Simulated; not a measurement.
# Effective masses and thermopower of BaTiO$_{3}$ (Pm-3m)

Consider the following.

```
CELL_PARAMETERS angstrom
      3.99404     0.00000     0.00000
      0.00000     3.99404     0.00000
      0.00000     0.00000     3.99404
ATOMIC_POSITIONS crystal
  Ba 0.50000 0.50000 0.50000
  Ti 0.00000 0.00000 0.00000
  O  0.50000 0.00000 0.00000
  O  0.00000 0.50000 0.00000
  O  0.00000 0.00000 0.50000
```

Level of theory: r2SCAN with spin-orbit coupling, rigid bands (plane waves, PAW). Geometry: cell and atoms relaxed with r2SCAN.

The band gap is 2.16 eV, the electron conductivity mass (300 K, dilute) is 0.76 mₑ and the hole conductivity mass (300 K, dilute) is 1.94 mₑ. The effective density of states N_c (300 K) is 7.8e19 cm⁻³, the effective density of states N_v (300 K) comes out as 3.5e20 cm⁻³ and the density-of-states mass, electrons comes out as 2.1 mₑ. The density-of-states mass, holes is 5.8 mₑ and the Seebeck coefficient, n-type 1e19 cm⁻³, 300 K is -422 μV/K. The Seebeck coefficient, p-type 1e19 cm⁻³, 300 K is 547 μV/K.

Rigid bands; masses and Seebeck coefficients take one relaxation time τ for all states and one kind of carrier; polarons and phonon drag are left out.

BaTiO3 (Pm-3m) is not the form stable at room temperature and pressure; it is a metastable, high-pressure, high- or low-temperature or hypothetical form.
